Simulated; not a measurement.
Worked example: relaxation of cell and atoms of LiMnN2 (I-42d, 8 atoms in the cell).

Computed with PBEsol, PAW files made with PBE (plane waves).

```xyz
8
Lattice="-2.2807 2.2807 4.1961 2.2807 -2.2807 4.1961 2.2807 2.2807 -4.1961" Properties=species:S:1:pos:R:3 pbc="T T T"
Li     2.2807     0.0000     2.0980
Li     0.0000     0.0000     4.1961
Mn     0.0000     2.2807     2.0980
Mn     0.0000     0.0000     0.0000
N      1.4527    -1.1403     5.2451
N      1.1403     0.8280    -1.0490
N      0.8280     3.4210     1.0490
N      1.1403     1.4527     3.1470
```
Moments meant for the start (each program seeds them in its own way; μB, in the order of the atoms Li Li Mn Mn N N N N): 0.0 0.0 4.0 4.0 0.0 0.0 0.0 0.0.

Reference input (self-consistent single point, DFT, PBEsol, plane waves, PAW files made with PBE): kpoints.mp_grid.grid = 5 5 5; hamiltonian.xc = pbesol; hamiltonian.pseudopotentials = {kind: paw} (the program's default PAW files); magnetization.spin_polarized = true; scf.occupations.method = gaussian; scf.occupations.width = 0.2 eV. This run's input differs from it in these lines:

```diff
@@ -23,2 +23,4 @@
   occupations: { method: gaussian, width: 0.2 }
+relax:
+  cell: {}
 output:
```

Output (repeated stretches shortened):

```
   [... SCF lines of the steps left out ...]
relax step   1: F+E_penalty+E_count = -9660.77383533 eV  Δ(F+E_penalty+E_count) = +0.000e0 eV  max|allowed force component| = 3.982e-1 eV/Å  Δτ_max = 0.0000 Å  P = -5.979 GPa  Ω = 87.304 Å³  (17 SCF iters, dr2 threshold 1.00e-7 eV, accepted)
relax step   2: F+E_penalty+E_count = -9660.82586974 eV  Δ(F+E_penalty+E_count) = -5.203e-2 eV  max|allowed force component| = 2.043e-1 eV/Å  Δτ_max = 0.0026 Å  P = -3.012 GPa  Ω = 85.503 Å³  energy of the carried Pulay correction = +4.138e-3 eV  [...]
   [... lines left out ...]
relax step   9: F+E_penalty+E_count = -9660.83831295 eV  Δ(F+E_penalty+E_count) = -2.657e-4 eV  max|allowed force component| = 4.057e-4 eV/Å  Δτ_max = 0.0009 Å  P = -0.002 GPa  Ω = 83.753 Å³  energy of the carried Pulay correction = +2.304e-4 eV  [...]
relax step  10: F+E_penalty+E_count = -9660.83805898 eV  Δ(F+E_penalty+E_count) = +2.540e-4 eV  max|allowed force component| = 4.076e-4 eV/Å  Δτ_max = 0.0000 Å  P = -0.004 GPa  Ω = 83.753 Å³  stress off target by 4.66e-3 GPa  SCF on the basis [...]
basis re-selected at this cell: Δ(F+E_penalty+E_count) = +2.540e-4 eV, ΔP = -0.002 GPa vs the last step
the relaxation is at rest under the 8 symmetry operations that the run kept from its start: a minimum is not shown …
the relaxation's final electronic state is not compared with the one that a single-point calculation of its input finds at the relaxed geometry …
   [... lines left out ...]
Absolute magnetization: 1.0958 μB (∫|ρ↑−ρ↓|, with the PAW one-centre terms)
Free energy (F): -9660.838059 eV
Fermi energy:    8.158086 eV
  cell:  # Å, volume = 83.7533 Å³
   [... lines left out ...]
    - { symbol: Mn, position: [-7.427865665691421e-21, -1.262737163167596e-20, -2.0055237297367338e-20] }
    - { symbol: N, position: [0.37500000000000006, 0.9423031480433458, 0.06730314804334586] }
    - { symbol: N, position: [0.05769685195665422, 0.125, 0.4326968519566542] }
    - { symbol: N, position: [0.8750000000000002, 0.30769685195665436, 0.9326968519566544] }
    - { symbol: N, position: [0.6923031480433458, 0.625, 0.5673031480433458] }
```

The run converged. 

Summary of the result:
```
Property                                                                                                                  Value
-----------------------------------------------  ------------------------------------------------------------------------------
Free energy E − TS (on the zero of these files)                                                                   -9660.8381 eV
Fermi level (on the code's own zero)                                                                                    8.16 eV
Pressure                                                                                                               0.00 GPa
Size of the cell's spin moment                                                                                          0.99 μB
Final cell                                       a = 5.2246 Å, b = 5.2246 Å, c = 5.2246 Å, α = 129.05°, β = 129.05°, γ = 74.92°
Final volume per atom                                                                                                  10.47 Å³
Relaxation steps                                                                                                             10
```

The starting cell comes from a database of computed structures (which also holds hypothetical and non-ambient phases and stackings), without a prior relaxation at this level. The moments shrank to a small part of their start, a low-spin state that need not be the lowest. The relaxation keeps the symmetry of its start, so its end need not be a minimum. The program's pressure includes its estimate of the finite-basis (Pulay) stress.

Cost on one core of a shared machine: roughly 70 s.

Keys are those of the program.
